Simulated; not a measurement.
PBE against r2SCAN: Si, strain tensor (xx, yy, zz, yz, xz, xy) = (−2.08, +0.63, −0.09, −1.26, +0.77, −0.52) %

Take Si in the diamond structure (space group Fd-3m, No. 227; a = 5.4699 Å) as the base. Axes: x, y, z lie along the cube axes.

(Cell as relaxed with PBE.)

Levels (PAW, earlier PAW set): PBE (420 eV, scalar-relativistic without spin-orbit coupling); r2SCAN (500 eV, no spin-orbit coupling).

Each level relaxes its own structure.

```json
[
 {"base": "volume per atom", "PBE": "20.46 Å³", "r2SCAN": "20.17 Å³"},
 {"base": "lattice parameter a", "PBE": "10.337 bohr", "r2SCAN": "10.288 bohr"},
 {"base": "band gap", "PBE": "0.61 eV", "r2SCAN": "0.78 eV"}
]
```

It is then changed as follows: the symmetric strain tensor [-0.0208 -0.0052 0.0077; -0.0052 0.0063 -0.0126; 0.0077 -0.0126 -0.0009]; the atoms relax in the strained cell.

```tsv
quantity	PBE	r2SCAN
stress (xx, yy, zz, yz, xz, xy; compression positive)	(2.87, 0.34, 1.09, 1.85, -1.19, 0.80) GPa	(withheld)
band gap	0.25 eV	(withheld)
valence-band top at Γ (three highest levels, from the VBM)	0.00, -0.09, -0.33 eV	(withheld)
```

Question: Given the PBE results, estimate those of r2SCAN.

Answer: 
- stress (xx, yy, zz, yz, xz, xy; compression positive), r2SCAN: (3.17, 0.35, 1.19, 2.03, -1.31, 0.88) GPa
- band gap, r2SCAN: 0.39 eV
- valence-band top at Γ (three highest levels, from the VBM), r2SCAN: 0.00, -0.10, -0.35 eV

PBE's band gap lies 0.14 eV below r2SCAN's. Neither level is exact; r2SCAN is the comparison here, not a measurement.

Whether these cells are dynamically stable was not tested. The zero or small gap of Si under strain tensor (xx, yy, zz, yz, xz, xy) = (−2.08, +0.63, −0.09, −1.26, +0.77, −0.52) % can change with the level of theory.
